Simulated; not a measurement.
Start of a relaxation of (Sn)1/(CdTe)5 zinc blende (110) superlattice on InSb (the substrate's cell is 0.3 % off cubic on its mesh, so the two in-plane strains differ):

```
CELL_PARAMETERS angstrom
      4.69647     0.00000     0.00000
      0.00000     6.62475     0.00000
      0.00000     0.00000    14.07135
ATOMIC_POSITIONS crystal
  Sn 0.00000 0.00000 0.00000
  Sn 0.50000 0.25000 0.00000
  Cd 0.50000 0.50000 0.16709
  Te 0.00000 0.75000 0.16709
  Cd 0.00000 0.00000 0.33355
  Te 0.50000 0.25000 0.33355
  Cd 0.50000 0.50000 0.50000
  Te 0.00000 0.75000 0.50000
  Cd 0.00000 0.00000 0.66645
  Te 0.50000 0.25000 0.66645
  Cd 0.50000 0.50000 0.83291
  Te 0.00000 0.75000 0.83291
```

Method: PBE (plane waves to 420 eV, PAW). Scalar-relativistic, without spin–orbit coupling. Its k-point mesh 7×5×2, Fermi–Dirac width 0.01 eV.

Held fixed: cell quantities a, b, angles; free forces relaxed under 0.02 eV/Å.

Problem. What does it relax into, and how much energy is released?

Solution. The energy falls by 0.108 eV, and the end has space group Pmm2, which the start had and the run cannot lower.

```
CELL_PARAMETERS angstrom
      4.69647     0.00000     0.00000
      0.00000     6.62475     0.00000
      0.00000     0.00000    14.16294
ATOMIC_POSITIONS crystal
  Sn 0.00000 0.00515 0.00000
  Sn 0.50000 0.24761 0.00000
  Cd 0.50000 0.48109 0.16319
  Te 0.00000 0.74718 0.16746
  Cd 0.00000 0.00800 0.33374
  Te 0.50000 0.25546 0.33645
  Cd 0.50000 0.50744 0.50000
  Te 0.00000 0.75634 0.50000
  Cd 0.00000 0.00800 0.66626
  Te 0.50000 0.25546 0.66355
  Cd 0.50000 0.48109 0.83681
  Te 0.00000 0.74718 0.83254
```
